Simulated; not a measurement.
## Response to strain in ZnSiP2

Base system: ZnSiP2 in the chalcopyrite structure (space group I-42d, No. 122; a = 5.353 Å, c = 10.445 Å).

Strains are applied to the cell and any free atomic positions relax.

Method: PBEsol, PAW, 420 eV (scalar-relativistic without spin-orbit coupling).

```csv
isotropic strain (%),band gap (eV)
-3,0.93
-2.25,0.99
-1.5,1.05
-0.75,?
0,1.16
```

### Question
Fit E_g = E₀ + Dε (ε in %) to the rows shown and predict the withheld row.

### Answer
Least squares on the printed values gives E₀ = 1.16 eV, D = 76.6 meV per % of strain (largest residual 0.00 eV); this predicts 1.10 eV, and the run gives 1.11 eV, in agreement.

Whether these cells are dynamically stable was not tested.
